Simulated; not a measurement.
The reference is BaTe in the rock salt structure (space group Fm-3m, No. 225; a = 6.941 Å).

It is then changed as follows: cell and atoms relaxed at a pressure of 10 GPa.

Levels (PAW): PBEsol (420 eV, no spin-orbit coupling); HSE06+SOC (420 eV, spin-orbit coupling included).

The geometry is relaxed with PBEsol.

| Property | Result |
|---|---|
| PBEsol lowest conduction level above the VBM at special points | X 0.92 eV; K 2.28 eV; U 2.28 eV; Γ 2.74 eV |
| PBEsol valence-band top at Γ | 0.00, 0.00, 0.00 eV |

Problem. Predict the lowest conduction level above the VBM at special points and valence-band top at Γ from HSE06+SOC.

Solution. The lowest conduction level above the VBM at special points becomes X 1.32 eV; K 2.77 eV; U 2.77 eV; Γ 3.25 eV (PBEsol: X 0.92 eV; K 2.28 eV; U 2.28 eV; Γ 2.74 eV); the valence-band top at Γ (three highest Kramers pairs, from the VBM) goes from 0.00, 0.00, 0.00 eV to 0.00, 0.00, -1.02 eV. The threefold valence maximum splits by Δso ≈ 1.02 eV.

Single points use the geometry relaxed with PBEsol. HSE06 gaps are upper bounds (no full band path). The spin-orbit shifts are approximate. With Te present, leaving out spin-orbit coupling can change the band edges. The levels and masses belong to the bands next to the band gap. Load acts through the strain it causes; cell and atoms are relaxed under it. Whether these cells are dynamically stable was not tested. No other phases were tried under pressure.
